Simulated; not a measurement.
## Worked example: self-consistent single point of BP (F-43m, 2 atoms in the cell) in the unnamed code

Level of theory: PBE, PAW files (plane waves; the unnamed code).

Input as run:

Unnamed-code input:
```yaml
crystal:
  lattice:
    - [0.000000, 2.232306, 2.232306]
    - [2.232306, 0.000000, 2.232306]
    - [2.232306, 2.232306, 0.000000]
  atoms:
    - { symbol: B, position: [0.000000, 0.000000, 0.000000] }
    - { symbol: P, position: [0.250000, 0.250000, 0.250000] }
basis:
  ecutwfc: 420.0 eV
kpoints:
  mp_grid: { grid: [13, 13, 13] }
hamiltonian:
  xc: pbe
  pseudopotentials: { paw: { folder: ./paw }, kind: paw }
scf:
  occupations: { method: fixed }
output:
  forces: true
  eigenvalues: true
  stress: true
```

The program printed (abridged):

```
WARN dft: RAYON_NUM_THREADS=1 ignored (pool sized by the plan → 1); use --threads N
Pseudopotentials: kind: paw
Pseudopotential: B, paw, valence charge 3
Pseudopotential: P, paw, valence charge 5
Crystal: 2 atoms, lattice volume = 22.248 Å³
Basis set: ecut = 420 eV, 411 PW (Γ), exchange–correlation on 48×48×48 points (8 copies of the dense FFT grid, shifted against one another)
Bands: 8, of which v1, the nominal top of the filled ones, is band 4 counted from 1 (3 counted from 0)
Symmetry: 24 space group operations
Space group: F-43m (ITA 216), of the structure as read, at distance tolerance 2.8e-5 Å
k-points: 84 of 2197 (time reversal used)
Initial density: superposition of atomic densities (chi_scale 0.1, normalization cell, long waves kept (reshape's long-wave potential 0.00 eV rms))
Initial wavefunctions: pseudopotential atomic-orbital guess
Eigensolver: davidson
Functional: x = pbe(κ = 0.804, μ = 0.2195149727645171), c = pbe(β = 0.06672455060314922)
SCF iter   1: F=—  HF=-913.223305 eV  |F-HF|=—  |Δ(HF+E_count)|=         —  Δρ=9.92e-2  dr2=2.44e0  ethr=3.10e-3  ⟨swp⟩=5.0  Hψ=4862  notcnv=0  defer=155
all-band conjugate gradients solve this SCF's bands
preconditioner: auto → none
SCF iter   2: F=—  HF=-912.453525 eV  |F-HF|=—  |Δ(HF+E_count)|=   7.70e-1  Δρ=3.14e-2  dr2=1.62e-1  ethr=3.10e-3  ⟨swp⟩=2.5  Hψ=1884  notcnv=0  defer=146
SCF iter   3: F=—  HF=-912.413424 eV  |F-HF|=—  |Δ(HF+E_count)|=   4.01e-2  Δρ=1.21e-2  dr2=2.06e-2  ethr=2.03e-3  ⟨swp⟩=3.0  Hψ=1188  notcnv=0  defer=155
SCF iter   4: F=—  HF=-912.410123 eV  |F-HF|=—  |Δ(HF+E_count)|=   3.30e-3  Δρ=1.52e-3  dr2=2.42e-4  ethr=2.58e-4  ⟨swp⟩=3.0  Hψ=1136  notcnv=0  defer=160
SCF iter   5: F=—  HF=-912.410176 eV  |F-HF|=—  |Δ(HF+E_count)|=   5.30e-5  Δρ=9.86e-5  dr2=1.19e-6  ethr=3.02e-6  ⟨swp⟩=2.9  Hψ=1148  notcnv=0  defer=160
SCF iter   6: F=—  HF=-912.410178 eV  |F-HF|=—  |Δ(HF+E_count)|=   1.88e-6  Δρ=1.27e-5  dr2=2.06e-8  ethr=1.25e-9  ⟨swp⟩=8.1  Hψ=4631  notcnv=0
SCF iter   7: F=-912.410178 eV  HF=-912.410178 eV  |F-HF|=2.96e-11  |Δ(HF+E_count)|=   2.27e-8  Δρ=7.41e-7  dr2=1.44e-10  ethr=2.57e-10  ⟨swp⟩=2.1  Hψ=2354  notcnv=0
SCF 1 converged in 7 iterations: F = -912.410178 eV  dr2 = 1.44e-10
SCF converged after 7 iterations
Free energy (F): -912.410178 eV
Harris-Foulkes:  -912.410178 eV  (|F-HF|=2.96e-11)
Internal energy: -912.410178 eV  (E = F + TS)
E sigma→0 (E₀):  -912.410178 eV
Fermi energy:    9.922026 eV
--- Per-component energies (eV) ---
  E_band       = 25.907340
  E_kinetic    = 123.178711
  E_local      = -57.973613  (includes V_loc(G=0)·N_el)
  E_nonlocal   = 40.088274
  E_hartree    = 16.551270
  E_xc         = -107.681892
  E_vxc        = -102.202813  (∫ρ·V_xc dr)
  E_paw        = -636.388588  (= ΣΔE_a)
  E_vpaw       = -10.285689  (= ΣTr[D̂ρ^β])
  E_aug_tail   = 0.000006  (compensation charges beyond the density's cutoff)
  E_ewald      = -290.184345
  E_smearing   = -0.000000  (= −TS)
  E_closure    = -0.000000  (closes the sum)
  Σ components = -912.410178   (vs F -912.410178, Δ=0.00e0)
--- Forces (eV/Å), atoms counted from 1 ---
  atom   1  B      0.00000000     0.00000000    -0.00000000
  atom   2  P     -0.00000000     0.00000000    -0.00000000
  max |Σ_I F_I| component: 2.59e-16 eV/Å
--- Stress (GPa, compression-positive) ---
       10.030403      -0.000000      -0.000000
       -0.000000      10.030403       0.000000
        0.000000       0.000000      10.030403
  P = ⅓ Tr σ = 10.0304 GPa (100.304 kbar)
  The stress holds the Pulay correction. Without it, at fixed plane waves, as pw.x and ABINIT print it: P = 9.9513 GPa
--- Band table (eV; the first three rows and the last of 84) ---
  k-point 0: bands = ["-5.9769", "9.9220", "9.9220", "9.9220", "13.4039", "13.4039", "13.4039", "18.0465"]
  k-point 1: bands = ["-5.8658", "9.0635", "9.7293", "9.7293", "13.6699", "13.6699", "13.7482", "18.3309"]
  k-point 2: bands = ["-5.5348", "7.3228", "9.3079", "9.3079", "14.0957", "14.2425", "14.2425", "19.0514"]
  k-point 83: bands = ["-0.6934", "1.7327", "3.8133", "4.5333", "15.0462", "16.3826", "17.2817", "18.5800"]
```

The run converged in 7 iterations.

The starting cell comes from a database of computed structures (which also holds hypothetical and non-ambient phases and stackings), without a prior relaxation at this level. Its lattice was rescaled by a random factor within 2.5 % of one. With a pressure of about 10 GPa the cell is away from its equilibrium volume at this level. The unnamed code's pressure includes its estimate of the finite-basis (Pulay) stress.
